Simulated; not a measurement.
The complex Ru vacancy + Au on the Ru site in hcp Ru (the Ru site; Ru 2.66 Å away) and its isolated parts, neutral cells.

Calculation: PBE, PAW (plane waves to 420 eV). Set-up: 48-site cell; 4×4×4 shifted k-points; no spin–orbit coupling; not converged in cell size; the relaxation kept the symmetry of the starting site; flagged in the runs: for some of the defects a host that isn't quite at rest in this cell.

```tsv
defect	charge	E_f, elements as references (eV)
Ru vacancy	0	2.78
Au on the Ru site	0	1.22
Ru vacancy + Au on the Ru site [started at the Ru site; Ru 2.66 Å away]	0	3.53
```

Binding energy, the parts less the complex: 2.78 + 1.22 − (3.53) = 0.47 eV, bound.
